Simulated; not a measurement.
(BeTe)n/(ZnSe)m (111) superlattices, zinc blende type

Atoms and period relaxed at a fixed in-plane lattice; gaps on the mesh and listed points. Materials are held in the type named, stable or not.

The numbers are results of PBE (plane waves to 420 eV, PAW), not measurements. No spin–orbit coupling; with elements this heavy it can move edges by tenths of an eV.

| n/m | in-plane lattice | period (Å) | PBE gap (eV) |
|---|---|---|---|
| (1) 4/5 | BeTe | ___ | ___ |
| (2) 7/8 | BeTe | 49.62 | 0.50 |
| (3) 12/3 | BeTe | 49.30 | 1.01 |
| (4) 4/5 | GaAs | 29.59 | 0.77 |
| (5) 4/5 | Ge | 29.55 | 0.78 |
| (6) 4/5 | ZnSe | 29.62 | 0.75 |

**Question.** Fill in the missing entries.

**Answer.** 
- (1) 4/5, PBE gap (eV): 0.68
- (1) 4/5, period (Å): 29.81
